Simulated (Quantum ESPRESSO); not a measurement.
Output of a Quantum ESPRESSO run (abridged):

```
     Message from routine setup:
     using ibrav=0 with symmetry is DISCOURAGED, use correct ibrav instead
     G-vector sticks info
     --------------------
     sticks:   dense  smooth     PW     G-vecs:    dense   smooth      PW
     Sum         805     397    121                81151    28619    4799

     bravais-lattice index     =            0
     lattice parameter (alat)  =       5.3947  a.u.
     unit-cell volume          =     600.7853 (a.u.)^3
     number of atoms/cell      =            8
     number of atomic types    =            4
     number of electrons       =        86.00
     number of Kohn-Sham states=           52
     kinetic-energy cutoff     =      50.0000  Ry
     charge density cutoff     =     400.0000  Ry
     scf convergence threshold =      1.0E-11
     mixing beta               =       0.7000
     number of iterations used =            8  plain     mixing
     Exchange-correlation= SLA  PW   PSX  PSC
                           (   1   4  10   8   0   0   0)

     crystal axes: (cart. coord. in units of alat)
               a(1) = (   1.000000   0.000000   0.000000 )
               a(2) = (  -0.500000   0.866025   0.000000 )
               a(3) = (   0.000000   0.000000   4.418632 )

     reciprocal axes: (cart. coord. in units 2 pi/alat)
               b(1) = (  1.000000  0.577350 -0.000000 )
               b(2) = (  0.000000  1.154701  0.000000 )
               b(3) = (  0.000000 -0.000000  0.226314 )

     ./al_pbesol_v1.uspp.F.UPF
     Pseudo is Ultrasoft + core correction, Zval =  3.0
     Using radial grid of  893 points,  3 beta functions with:
     Q(r) pseudized with  8 coefficients,  rinner =    0.900   0.900   0.900
                                                       0.900   0.900

     ./cr_pbesol_v1.5.uspp.F.UPF
     Pseudo is Ultrasoft + core correction, Zval = 14.0
     Using radial grid of  857 points,  6 beta functions with:
   [... lines left out ...]
         2        Cr     tau(   2) = (  0.6666667  0.3333333  0.6646800  )
         3        Cr     tau(   3) = (  0.6666667  0.3333333  0.3353200  )
         4        Cr     tau(   4) = (  0.3333333  0.6666667  0.8341700  )
         5        Cr     tau(   5) = (  0.3333333  0.6666667  0.1658300  )
         6        Ga     tau(   6) = (  0.3333333  0.6666667  0.5000000  )
         7        C      tau(   7) = (  0.0000000  0.0000000  0.7495800  )
         8        C      tau(   8) = (  0.0000000  0.0000000  0.2504200  )

     number of k points=    16  Marzari-Vanderbilt smearing, width (Ry)=  0.0147
                       cart. coord. in units 2pi/alat
        k(    1) = (   0.0000000   0.0000000   0.0000000), wk =   0.0204082
        k(    2) = (   0.0000000   0.0000000  -0.1131572), wk =   0.0204082
        k(    3) = (   0.0000000   0.1649572   0.0000000), wk =   0.1224490
   [... 13 lines left out ...]

     Dense  grid:    81151 G-vectors     FFT dimensions: (  36,  36, 160)

     Smooth grid:    28619 G-vectors     FFT dimensions: (  25,  25, 108)

     Initial potential from superposition of free atoms

     starting charge      80.9975, renormalised to      86.0000

     negative rho (up, down):  3.591E-03 0.000E+00
     Self-consistent Calculation

     iteration #  1     ecut=    50.00 Ry     beta= 0.70
     Davidson diagonalization with overlap

---- Real-time Memory Report at c_bands before calling an iterative solver
           312 MiB given to the printing process from OS
           110 MiB allocation reported by mallinfo(arena+hblkhd)
------------------
     ethr =  1.00E-02,  avg # of iterations =  3.6

     negative rho (up, down):  5.314E-03 0.000E+00

     total energy              =   -1019.38074261 Ry
     estimated scf accuracy    <     150.68973353 Ry

     iteration #  2     ecut=    50.00 Ry     beta= 0.70
     Davidson diagonalization with overlap

---- Real-time Memory Report at c_bands before calling an iterative solver
           379 MiB given to the printing process from OS
           138 MiB allocation reported by mallinfo(arena+hblkhd)
------------------
     c_bands:  1 eigenvalues not converged
     c_bands:  1 eigenvalues not converged
     c_bands:  1 eigenvalues not converged
     ethr =  1.00E-02,  avg # of iterations = 19.1

   [... lines left out ...]
     estimated scf accuracy    <     211.54931851 Ry

   [... 19 blocks of this kind left out ...]

     iteration # 23     ecut=    50.00 Ry     beta= 0.70
     Davidson diagonalization with overlap

---- Real-time Memory Report at c_bands before calling an iterative solver
           386 MiB given to the printing process from OS
           145 MiB allocation reported by mallinfo(arena+hblkhd)
------------------
     ethr =  1.00E-13,  avg # of iterations =  3.7

     negative rho (up, down):  3.804E-03 0.000E+00

     total energy              =   -1146.29432435 Ry
     estimated scf accuracy    <          3.6E-10 Ry

     iteration # 24     ecut=    50.00 Ry     beta= 0.70
     Davidson diagonalization with overlap

---- Real-time Memory Report at c_bands before calling an iterative solver
           386 MiB given to the printing process from OS
           145 MiB allocation reported by mallinfo(arena+hblkhd)
------------------
     ethr =  1.00E-13,  avg # of iterations =  1.0

     negative rho (up, down):  3.804E-03 0.000E+00
     End of self-consistent calculation

          k = 0.0000 0.0000 0.0000 (  3581 PWs)   bands (ev):

   -78.4938 -78.4938 -78.4207 -56.0061 -56.0061 -55.9335 -55.9335 -27.5780
   -27.5762 -27.3868 -27.3868 -27.3868 -27.3868 -27.3255 -27.3255 -27.3255
   -27.3255 -27.2794 -27.2777   0.8300   0.8633   0.8633   1.0756   1.0756
     2.2764   2.4046   5.3954   6.6376   8.3921   9.5665  11.6980  11.6980
    11.7099  11.7099  12.4203  13.2119  14.3285  14.5320  14.5703  14.5703
    14.5834  14.5834  15.4326  15.4326  15.4799  15.4799  16.2581  16.2581
    16.2891  16.2891  18.3636  19.0293

     occupation numbers
     1.0000   1.0000   1.0000   1.0000   1.0000   1.0000   1.0000   1.0000
     1.0000   1.0000   1.0000   1.0000   1.0000   1.0000   1.0000   1.0000
     1.0000   1.0000   1.0000   1.0000   1.0000   1.0000   1.0000   1.0000
     1.0000   1.0000   1.0000   1.0000   1.0000   1.0000   1.0000   1.0000
     1.0000   1.0000   1.0000   1.0000   1.0000   1.0000   1.0000   1.0000
     1.0000   1.0000   1.0803   1.0803   1.0461   1.0461   0.0000   0.0000
     0.0000   0.0000   0.0000   0.0000

          k = 0.0000 0.0000-0.1132 (  3522 PWs)   bands (ev):

   -78.4937 -78.4937 -78.4206 -56.0061 -56.0061 -55.9335 -55.9335 -27.5774
   -27.5768 -27.3868 -27.3868 -27.3868 -27.3868 -27.3255 -27.3255 -27.3255
   -27.3255 -27.2786 -27.2785   0.8300   0.8633   0.8633   1.0756   1.0756
     2.3206   2.3554   5.4754   6.4563   8.9770   9.0182  11.6995  11.6995
    11.7084  11.7084  12.7682  12.9034  14.4312  14.4614  14.5757  14.5757
    14.5779  14.5779  15.4483  15.4483  15.4639  15.4639  16.2656  16.2656
    16.2821  16.2821  18.6344  18.6457

     occupation numbers
     1.0000   1.0000   1.0000   1.0000   1.0000   1.0000   1.0000   1.0000
     1.0000   1.0000   1.0000   1.0000   1.0000   1.0000   1.0000   1.0000
     1.0000   1.0000   1.0000   1.0000   1.0000   1.0000   1.0000   1.0000
     1.0000   1.0000   1.0000   1.0000   1.0000   1.0000   1.0000   1.0000
     1.0000   1.0000   1.0000   1.0000   1.0000   1.0000   1.0000   1.0000
     1.0000   1.0000   1.0736   1.0736   1.0625   1.0625   0.0000   0.0000
   [... lines left out ...]
     the Fermi energy is    15.6942 ev
!    total energy              =   -1146.29432435 Ry
   [... lines left out ...]
     hartree contribution      =     513.82969266 Ry
     xc contribution           =    -148.56167492 Ry
     ewald contribution        =    -571.30237672 Ry

     convergence has been achieved in  24 iterations

     negative rho (up, down):  3.804E-03 0.000E+00

     Forces acting on atoms (cartesian axes, Ry/au):

     atom    1 type  1   force =     0.00000000    0.00000000    0.00000000
     atom    2 type  2   force =     0.00000000   -0.00000000    0.01207134
     atom    3 type  2   force =     0.00000000   -0.00000000   -0.01207134
     atom    4 type  2   force =     0.00000000   -0.00000000   -0.01637288
     atom    5 type  2   force =     0.00000000    0.00000000    0.01637288
     atom    6 type  3   force =     0.00000000   -0.00000000    0.00000000
     atom    7 type  4   force =     0.00000000   -0.00000000   -0.00160303
     atom    8 type  4   force =     0.00000000   -0.00000000    0.00160303

     Total force =     0.028857     Total SCF correction =     0.000016

     negative rho (up, down):  3.804E-03 0.000E+00
          total   stress  (Ry/bohr**3)                   (kbar)     P=      -77.65
  -0.00054038   0.00000000   0.00000000          -79.49        0.00        0.00
   0.00000000  -0.00054038   0.00000000            0.00      -79.49        0.00
   0.00000000   0.00000000  -0.00050278            0.00        0.00      -73.96

   JOB DONE.
```

### Question
Write an input that gives this output.

### Answer
Other spellings and defaults could give the same log, and not every line can be read from it. The input that was run (DFT, PBEsol, plane waves, GBRV 1.5 ultrasoft (PBESOL) pseudopotentials):

```fortran
&control
    calculation = 'scf'
    prefix = 'scf'
    outdir = './tmp'
    pseudo_dir = './'
    verbosity = 'high'
    tprnfor = .true.
    tstress = .true.
/
&system
    ibrav = 0
    nat = 8
    ntyp = 4
    ecutwfc = 50
    ecutrho = 400
    occupations = 'smearing'
    smearing = 'cold'
    degauss = 0.0147
/
&electrons
    conv_thr = 1.0e-11
    mixing_beta = 0.7
/
ATOMIC_SPECIES
Al    26.9815  al_pbesol_v1.uspp.F.UPF
Cr    51.9961  cr_pbesol_v1.5.uspp.F.UPF
Ga    69.7230  ga_pbesol_v1.4.uspp.F.UPF
C     12.0110  c_pbesol_v1.2.uspp.F.UPF
CELL_PARAMETERS angstrom
   2.8547499876     0.0000000000     0.0000000000
  -1.4273749938     2.4722860107     0.0000000000
   0.0000000000     0.0000000000    12.6140900000
ATOMIC_POSITIONS angstrom
Al    1.4273749938    0.8240953369    0.0000000000
Cr    1.4273749938    0.8240953369    8.3843333412
Cr    1.4273749938    0.8240953369    4.2297566588
Cr    0.0000000000    1.6481906738   10.5222954553
Cr    0.0000000000    1.6481906738    2.0917945447
Ga    0.0000000000    1.6481906738    6.3070450000
C     0.0000000000    0.0000000000    9.4552695822
C     0.0000000000    0.0000000000    3.1588204178
K_POINTS automatic
7 7 2  0 0 0
```

The starting cell comes from a database of computed structures (which also holds hypothetical and non-ambient phases and stackings), without a prior relaxation at this level. Its lattice was rescaled by a random factor within 2.5 % of one. Spin polarisation is off. With a pressure of about -8 GPa the cell is away from its equilibrium volume at this level.
